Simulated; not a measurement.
wurtzite ZnO, (10-10) cell, strained to SiC (held in plane at the lattice of SiC): strain -5.72 and -4.15 % in plane, +5.39 % along the normal after relaxing.

```yaml
crystal:
  lattice:
    - [3.09193, 0.00000, 0.00000]
    - [0.00000, 5.07423, 0.00000]
    - [0.00000, 0.00000, 5.98651]
  atoms:
    - { symbol: Zn, position: [0.00000, 0.99255, 0.99329] }
    - { symbol: O, position: [0.00000, 0.38345, 0.98927] }
    - { symbol: Zn, position: [0.50000, 0.49255, 0.17338] }
    - { symbol: O, position: [0.50000, 0.88345, 0.17739] }
    - { symbol: Zn, position: [0.50000, 0.99255, 0.49329] }
    - { symbol: O, position: [0.50000, 0.38345, 0.48927] }
    - { symbol: Zn, position: [0.00000, 0.49255, 0.67338] }
    - { symbol: O, position: [0.00000, 0.88345, 0.67739] }
```

Methods: PBE (plane waves to 420 eV, PAW); PBE with spin-orbit coupling (plane waves to 420 eV, PAW); HSE06 (plane waves to 420 eV, PAW); HSE06 with spin-orbit coupling (plane waves to 420 eV, PAW). Geometries and values that name no level are of the first. Values not marked SOC have no spin–orbit coupling; PBE gaps are too small against experiment. Its k-point mesh 10×6×5, Fermi–Dirac width 0.01 eV. HSE06 ran on meshes of its own (6×4×4, 6×4×3); its edges and gaps are taken over the mesh and over extra points off it, mostly where PBE has its edges.

All levels ran on one geometry.

```tsv
level	mesh	gap (eV)	valence edge over the mean potential (eV)	conduction edge (eV)
PBE	10×6×5	0.69	3.70	4.39
HSE06	6×4×4	2.40	2.41	4.81
PBE+SOC	10×6×5	0.69	3.70	4.39
HSE06+SOC	6×4×3	2.39	2.42	4.81
```
